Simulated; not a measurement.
Worked calculations on one periodic cell of amorphous Si30N41Y: Si30N41Y, 72 atoms, volume 834.7 Å³, made by a melt-quench on the CHGNet potential and relaxed with DFT. N atoms were pushed apart under 1.9 Å during the dynamics, to hinder bonds among them. It is a model cell: composition and starting density were chosen by hand, and all elements were melted together. Cycles of charging were run to anneal it. Method: PBE, scalar-relativistic without spin-orbit coupling (plane waves to 420 eV, PAW). Sampling: a 2×2×2 Γ-centred mesh; Fermi-Dirac width 0.02 eV; no spin polarisation. Its volume was relaxed, its shape was held as a cube, and it stands at a mean pressure of 0.9 GPa with stress components up to 3.7 GPa; the relaxation ran on the zone centre alone. Its density went from a set 3.06 to 3.00 g/cm³. The cell is small and was quenched far faster than a real film, so it is one sample of the glass.

**Question.** Count formal charges (Si +4, N -3, Y +3). What does the count lead one to expect at the Fermi level, and what does the calculation give?

**Answer.** 30 × (+4) + 41 × (-3) + 1 × (+3) = 0. The charges balance, so the anion-derived valence states can be full and a gap can open. On this mesh the highest filled and lowest empty level lie 2.08 eV apart, the PBE gap of this cell, with a localised state at one edge or both.

Four energies for a hole at PBE on the zone centre alone (charged cells in a uniform background, spin-polarised): neutral at the neutral geometry -38719.522 eV; charged at the neutral geometry -38726.872 eV; charged and relaxed -38726.973 eV; neutral at the charged geometry -38719.358 eV.

**Question.** Find the two relaxation energies and their sum, the reorganisation energy.

**Answer.** On charging: -38726.872 − (-38726.973) = 0.101 eV. On discharging: -38719.358 − (-38719.522) = 0.164 eV. The sum is 0.265 eV. The carrier's level spreads over 11 of the 72 atoms' worth, so it counts as partly localised, most on one N atom with neighbours Si 1.69 Å, Si 1.70 Å, Y 2.19 Å (neutral geometry). The values are uncorrected: the image energy of a point charge in this cell, 2.84 × 14.40 / (2 × 9.4) = 2.2 eV before screening, is screened by electrons alone at the fixed geometry and by ions too after relaxing, and the carrier can be spread before it relaxes, so the term on charging can be off by up to that value times 1/ε∞, some tenths of an eV. The term on discharging compares two neutral cells and has no image energy of its own. PBE's self-interaction favours spread-out carriers, so a hybrid can localise more.
